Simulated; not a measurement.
Start of a relaxation of (CdO)4/(ZnS)8 wurtzite (0001) superlattice on CdO (CdO and ZnS held in this type, which need not be the stable form):

```
CELL_PARAMETERS angstrom
      3.66995     0.00000     0.00000
     -1.83498     3.17827     0.00000
      0.00000     0.00000    37.50463
ATOMIC_POSITIONS crystal
  Cd 0.33333 0.66667 0.00000
  O  0.33333 0.66667 0.05811
  Cd 0.66667 0.33333 0.07728
  O  0.66667 0.33333 0.13539
  Cd 0.33333 0.66667 0.15455
  O  0.33333 0.66667 0.21267
  Cd 0.66667 0.33333 0.23183
  O  0.66667 0.33333 0.28994
  Zn 0.33333 0.66667 0.31023
  S  0.33333 0.66667 0.37518
  Zn 0.66667 0.33333 0.39660
  S  0.66667 0.33333 0.46154
  Zn 0.33333 0.66667 0.48296
  S  0.33333 0.66667 0.54790
  Zn 0.66667 0.33333 0.56932
  S  0.66667 0.33333 0.63426
  Zn 0.33333 0.66667 0.65568
  S  0.33333 0.66667 0.72062
  Zn 0.66667 0.33333 0.74204
  S  0.66667 0.33333 0.80699
  Zn 0.33333 0.66667 0.82840
  S  0.33333 0.66667 0.89335
  Zn 0.66667 0.33333 0.91477
  S  0.66667 0.33333 0.97971
```

These are PBE (plane waves to 420 eV, PAW) values and carry that method's errors. Scalar-relativistic, without spin–orbit coupling. Its k-point mesh 12×12×1, Fermi–Dirac width 0.01 eV.

Held fixed: cell quantities a, b, angles; free forces relaxed under 0.02 eV/Å.

### Question
What does it relax into, and how much energy is released?

### Answer
The energy falls by 1.236 eV, and the end has space group P3m1, which the start had and the run cannot lower.

```
CELL_PARAMETERS angstrom
      3.66995     0.00000     0.00000
     -1.83498     3.17827     0.00000
      0.00000     0.00000    37.75046
ATOMIC_POSITIONS crystal
  Cd 0.33333 0.66667 0.00665
  O  0.33333 0.66667 0.06436
  Cd 0.66667 0.33333 0.08401
  O  0.66667 0.33333 0.14236
  Cd 0.33333 0.66667 0.16116
  O  0.33333 0.66667 0.21987
  Cd 0.66667 0.33333 0.23816
  O  0.66667 0.33333 0.29733
  Zn 0.33333 0.66667 0.31000
  S  0.33333 0.66667 0.37243
  Zn 0.66667 0.33333 0.39590
  S  0.66667 0.33333 0.45809
  Zn 0.33333 0.66667 0.48189
  S  0.33333 0.66667 0.54393
  Zn 0.66667 0.33333 0.56776
  S  0.66667 0.33333 0.62974
  Zn 0.33333 0.66667 0.65359
  S  0.33333 0.66667 0.71555
  Zn 0.66667 0.33333 0.73939
  S  0.66667 0.33333 0.80133
  Zn 0.33333 0.66667 0.82520
  S  0.33333 0.66667 0.88711
  Zn 0.66667 0.33333 0.91101
  S  0.66667 0.33333 0.97249
```
